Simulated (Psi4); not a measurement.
Psi4 1.11, HF/def2-svp, scf_type cd: Cr(NH)2(Cl)(NMe2) (C[N](C)[Cr](=[NH])(=[NH])[Cl]), 15 atoms. The geometry is a generated start, not checked to be a minimum at this level.

```python
memory 64 GB

molecule mol {
0 1
Cr    -0.70330000     0.54780000    -1.06020000
N     -2.25770000     0.06460000    -0.87790000
H     -3.18930000    -0.31920000    -0.98540000
N      0.08900000     0.07240000    -2.41190000
H      0.35500000    -0.29630000    -3.31770000
Cl    -0.66290000     2.64410000    -0.96640000
N      0.25450000    -0.01850000     0.37140000
C     -0.30090000    -0.21130000     1.68970000
C      1.65710000    -0.36000000     0.35870000
H     -0.23830000    -1.26720000     1.98830000
H      0.25670000     0.38320000     2.42490000
H     -1.34470000     0.10150000     1.70820000
H      2.23790000     0.39370000     0.90720000
H      1.82580000    -1.33420000     0.83840000
H      2.02130000    -0.40070000    -0.66720000
}

set {
  basis def2-svp
  scf_type cd
}

energy('scf')
print_variables()
```

```bash
OMP_NUM_THREADS=32 psi4 -n 32 -o stdout input.dat
```

The program reports basis functions: 159.

Hardware: Intel Xeon 6 (Granite Rapids), 96 cores on 1 socket, 2 hardware threads a core, 3 L3 cache groups, 3 NUMA nodes.

On 32 threads this takes 9.0 s. Times are wall-clock medians of two to five runs, from launch to exit, with nothing else on the machine. Processes are pinned to neighbouring cores unless said otherwise. Build: conda-forge: OpenMP (LLVM), MKL, Libint2. Other compilers and libraries give other times. Scratch files lie in a memory file system.

Q: What should be changed to get the same answer (within 1.0 meV/atom in energy) sooner? Keep to 32 cores.

A: Several could match; the one computed here: going from scf_type = cd to scf_type = disk_df, one of the fastest of the measured ones that keep the result.

```diff
-  scf_type cd
+  scf_type disk_df
```

Time: 9.0 s to 3.7 s (2.4× as fast). The largest move is in set-up of the integrals (fitting, PK, Cholesky): 6.0 s to 0.23 s. What the program resolved moves too: JK builder from CDJK to DiskDFJK. These two results differ by: energy 0.55 meV/atom. Others tried: scf_type = df (default) (3.8 s); scf_type = mem_df (3.8 s); scf_type = direct, incfock = true, df_scf_guess = true (default) (4.5 s); scf_type = direct, incfock = false (default), df_scf_guess = true (default) (4.6 s); scf_type = direct, incfock = false (default), df_scf_guess = false (7.6 s); scf_type = pk (13 s). Launch, exit and the like take 1.2 s of the 3.7 s. 4 planned settings were not run, for want of time.
